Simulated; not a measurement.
Consider a (110) superlattice of 7 layers of CdSe and 7 of CdTe (both in the zinc blende type), in-plane lattice that of CdTe; the cell holds Cd14Se7Te7 (CdSe held in this type, which need not be the stable form). Offsets are the edge of CdTe less that of CdSe.

Values marked by level come from PBE (plane waves to 420 eV, PAW); HSE06 (plane waves to 420 eV, PAW). Geometries and values that name no level are of the first. Scalar-relativistic, without spin–orbit coupling; with elements this heavy it can move edges by tenths of an eV. Its k-point mesh 5×4×1, Fermi–Dirac width 0.01 eV. HSE06 ran on meshes of its own (4×3×1, 4×3×5, 4×3×4); its edges and gaps are taken over the mesh and over extra points off it, mostly where PBE has its edges.

Task: Predict its period, gap and band alignment.

Result: 
* **period**: 30.91 Å
* **in-plane lattice vector**: 4.680 Å
* **strain of bulk CdSe held on this lattice, in plane and along the normal**: +6.81 and +6.78 %, then -5.05 %
* **PBE gap of the superlattice over the mesh and listed points off it**: 0.15 eV
* **HSE06 gap of the superlattice over the mesh and listed points off it**: 0.87 eV
* **valence offset with the HSE06 line-up**: +0.29 eV
* **conduction offset with the HSE06 line-up**: +0.90 eV
